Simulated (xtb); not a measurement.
xtb 6.7.1, GFN2-xTB: Al2(mu-Br)2(OMe)4 (C[O][Al]([Br])[O]C.C[O][Al]([Br])[O]C), 24 atoms. The geometry is a generated start, not checked to be a minimum at this level.

```yaml
method: GFN2-xTB
"--acc": 1 (default)
"--etemp (K)": 300 (default)
detailed input (--input): "none: ANC optimiser, Lindh (1995) Hessian, microcycle=20, maxdispl=1.0, hlow=0.01 (default)"
basis_functions: 84
valence_electrons: 72
```

```xyz
24

Al     1.4436    -0.0143    -0.4477
Al    -1.4328     0.0430     0.4790
Br     0.0942     1.8836     0.1766
O      2.5751    -0.1538     0.7310
C      3.5886    -0.2830     1.6821
H      4.3775     0.4453     1.4847
H      3.1834    -0.1082     2.6819
H      4.0117    -1.2889     1.6377
O      1.6040     0.0987    -2.0759
C      1.8345     0.1837    -3.4483
H      1.6458     1.2030    -3.7934
H      2.8712    -0.0812    -3.6680
H      1.1729    -0.5056    -3.9801
Br    -0.0666    -1.8587    -0.0977
O     -1.6422    -0.0651     2.1013
C     -1.9202    -0.1698     3.4643
H     -1.5829     0.7312     3.9806
H     -2.9946    -0.2882     3.6148
H     -1.4049    -1.0391     3.8802
O     -2.5192     0.1722    -0.7431
C     -3.5118     0.2579    -1.7205
H     -3.8044     1.3006    -1.8626
H     -3.1359    -0.1436    -2.6646
H     -4.3869    -0.3194    -1.4122
```

The structure is relaxed from this start with --opt LEVEL for the levels crude, sloppy, loose, lax, normal, tight, vtight, extreme, once each. Up to the end of the extreme run atoms move by at most 0.79 Å along an axis.

Task: Choose the cheapest level whose final energy lies within 5 meV of that of extreme.

Result: normal: 36 cycles against 61, ending 0.80 meV above.

```csv
level,cycles,energy above the extreme run (meV),gradient norm (eV/Å)
crude,1,17,0.12
sloppy,1,17,0.12
loose,1,17,0.12
lax,1,17,0.12
normal,36,0.80,0.028
tight,42,0.28,0.025
vtight,57,under 0.01,0.0047
extreme,61,—,0.0019
```
